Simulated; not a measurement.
How far PBE and r2SCAN part for NbN, uniaxial strain ε_yy = +0.86 %

Take NbN in the rock salt structure (space group Fm-3m, No. 225; a = 4.422 Å; relaxed with 0.1 eV smearing) as the base. Axes: x, y, z lie along the cube axes.

(Cell as relaxed with PBE.)

Levels (PAW, earlier PAW set): PBE (420 eV, no SOC); r2SCAN (500 eV, without spin-orbit coupling).

Each level relaxes its own structure.

```csv
base,PBE,r2SCAN
volume per atom,10.81 Å³,10.74 Å³
lattice parameter a,4.422 Å,4.412 Å
band gap,zero,zero
```

The change: uniaxial strain ε_yy = +0.86 %, all other strain components held at zero, atoms relaxed at fixed cell.

| quantity | PBE | r2SCAN |
|---|---|---|
| energy relative to the base (free energy F) | +1.5 meV/atom | +1.6 meV/atom |
| shortest interatomic distance | 2.211 Å | 2.206 Å |
| pressure (mean of the normal stresses, compression positive) | -2.5 GPa | -2.7 GPa |
| band gap | zero | zero |

PBE's shortest interatomic distance lies 0.005 Å above r2SCAN's (0.2 %); the two agree on the band gap. Neither level is exact; r2SCAN is the comparison here, not a measurement.

Stability against distortions was not tested. The final runs are not spin-polarised.
